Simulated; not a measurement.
**(Ga,B)As alloys, zinc blende start, 16-atom cells**

Cells and atoms relaxed. Order is of the mixed sites (0 random, negative unlike neighbours favoured); cells of high symmetry are ordered arrangements. Sheared cells and those that changed their type are left out. Enthalpies are against end members in the zinc blende type.

These are PBE (plane waves to 420 eV, PAW) values and carry that method's errors. Scalar-relativistic, without spin–orbit coupling; PBE gaps are too small against experiment.

```tsv
site fractions	space group	order in the first shell	volume (Å³/atom)	mixing enthalpy (meV a site of the first mixed sublattice)	PBE gap (eV)
Ga 0.625, B 0.375	R3m	-0.07	19.85	?	0.07
Ga 0.750, B 0.250	Amm2	-0.11	21.07	285	0.08
Ga 0.875, B 0.125	F-43m	-0.14	22.34	152	0.12
```

Fill in the missing entries.


- Ga 0.625, B 0.375, mixing enthalpy (meV a site of the first mixed sublattice): 388
